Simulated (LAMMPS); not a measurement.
Consider Si (diamond structure), 1728 atoms, at 1010 K and 5 GPa, heated as the crystal in molecular dynamics.

All values are model results, not measurements: classical MD, pair style tersoff, file SiCGe.tersoff (SiCGe.tersoff-Si(D)-Ge) (LAMMPS).

```yaml
state_found: crystal; no diffusion seen in 30 ps
density: 2.4013 ± 0.0002 g/cm³
volume_per_atom: 19.421 ± 0.002 Å³/atom
enthalpy_per_atom: -3.7520 ± 0.0004 eV/atom
first peak of g(r): 2.32 Å, height 5.1
coordination_number: 4.00 (counted to 2.94 Å)
most common Si-Si-Si angle: at the 3° bin centred on 109.5°, after smoothing over three bins (mean of all 109°)
mean frequency of the vibrational (phonon) density of states: 11.1 THz
cost: around 4 core-minutes (rough)
```

Potential: file SiCGe.tersoff of the LAMMPS distribution; its header cites Tersoff, Phys Rev B, 39, 5566 (1989).

Caution: a run this short can hold a crystal over, or a liquid under, the potential's own melting point, which these runs don't give.

States go by the mean squared displacement: a species diffuses where it passes 1.5 Å², still rises and gives D over 1e-6 cm²/s; a crystal has left its structure where atoms lie 0.35 Å off their sites on average or a cubic box changes its shape by 3 %, or the axial ratios of another lie 8 % off the starting cell's, which the potential's own relaxation can also do.

Errors shown are sampling errors alone.

```tsv
r (Å)	g(r)
1.980	0.000
2.020	0.001
2.060	0.013
2.100	0.081
2.140	0.337
2.180	1.17
2.220	2.47
2.260	4.12
2.300	5.11
2.340	5.13
2.380	4.14
2.420	2.82
2.460	1.57
2.500	0.827
2.540	0.363
2.580	0.150
2.620	0.064
2.660	0.026
2.700	0.007
2.740	0.002
2.780	0.000
2.820	0.000
2.860	0.000
2.900	0.000
2.940	0.000
2.980	0.000
3.020	0.000
3.060	0.000
3.100	0.000
3.140	0.000
3.180	0.001
3.220	0.001
3.260	0.003
3.300	0.011
3.340	0.022
3.380	0.058
3.420	0.116
3.460	0.238
3.500	0.449
3.540	0.717
3.580	1.14
3.620	1.65
3.660	2.27
3.700	2.85
3.740	3.25
3.780	3.50
3.820	3.51
3.860	3.20
3.900	2.76
3.940	2.21
3.980	1.62
4.020	1.16
4.060	0.811
4.100	0.635
4.140	0.601
4.180	0.668
4.220	0.888
4.260	1.19
4.300	1.48
4.340	1.81
4.380	2.07
4.420	2.20
4.460	2.25
4.500	2.20
4.540	1.97
4.580	1.69
4.620	1.34
4.660	1.01
4.700	0.714
4.740	0.502
4.780	0.298
4.820	0.191
4.860	0.110
4.900	0.071
4.940	0.056
4.980	0.070
5.020	0.096
5.060	0.143
5.100	0.216
5.140	0.293
5.180	0.410
5.220	0.502
5.260	0.612
5.300	0.690
5.340	0.750
5.380	0.762
5.420	0.754
5.460	0.707
5.500	0.663
5.540	0.630
5.580	0.653
5.620	0.683
5.660	0.802
5.700	0.957
5.740	1.15
5.780	1.29
5.820	1.40
5.860	1.39
5.900	1.33
5.940	1.20
5.980	0.994
6.020	0.788
```
